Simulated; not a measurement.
Here is the system, a hypothetical litharge-type SnSe sheet with vacuum along z:

```yaml
crystal:
  lattice:
    - [5.08264, 0.00000, 0.00000]
    - [0.00000, 5.18429, 0.00000]
    - [0.00000, 0.00000, 18.79633]
  atoms:
    - { symbol: Sn, position: [0.50000, 0.00000, 0.56320] }
    - { symbol: Sn, position: [0.00000, 0.50000, 0.43680] }
    - { symbol: Se, position: [0.00000, 0.00000, 0.49786] }
    - { symbol: Se, position: [0.50000, 0.50000, 0.50214] }
```

These are PBEsol, rigid bands (plane waves, PAW, scalar-relativistic) values and carry that method's errors. Condition of this run: uniaxial strain yy +2 %, other axes clamped. How the cell was made: cell and atoms relaxed with PBEsol, then loaded as said.

Q: What conductivity effective mass do dilute electrons have at 300 K?

A: 1.10 (x), 0.57 (y) mₑ.

Q: And the band gap?

A: 1.07 eV at this level; semilocal functionals usually fall short of the measured gap.

Rigid bands, one relaxation time for all states, no polarons. Spin-orbit coupling is left out; it can shift the band edges and so change the gap and the masses.
